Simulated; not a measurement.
Results of HSE06 (PAW) for SrTe (Pm-3m, No. 221, 2 atoms in the cell; start mp-10653; a measured phase of this formula has another space group).

Settings: plane-wave cutoff 460 eV, 6×6×6 k mesh, Fermi–Dirac smearing 0.01 eV, scalar-relativistic PAW data made under PBE.

Cell (relaxed with PBEsol):

```yaml
crystal:
  lattice:
    - [4.01475, 0.00000, 0.00000]
    - [0.00000, 4.01475, 0.00000]
    - [0.00000, 0.00000, 4.01475]
  atoms:
    - { symbol: Sr, position: [0.00000, 0.00000, 0.00000] }
    - { symbol: Te, position: [0.50000, 0.50000, 0.50000] }
```

Question: Predict the band gap and direct gap at Γ.

Answer: 
- band gap: 1.01 eV (on the SCF k mesh)
- direct gap at Γ: 2.29 eV

Note: cell and atoms aren't relaxed at this level (pressure 1.6 GPa).

Spin–orbit coupling is not included; with these elements it can move the gap by several tenths of an eV or more.

Static lattice: no zero-point or thermal effects.

Computing time: around 60 core-seconds (rough).

A start named mp-… is a Materials Project structure, which need not be a measured phase.

The program is a first-principles code.
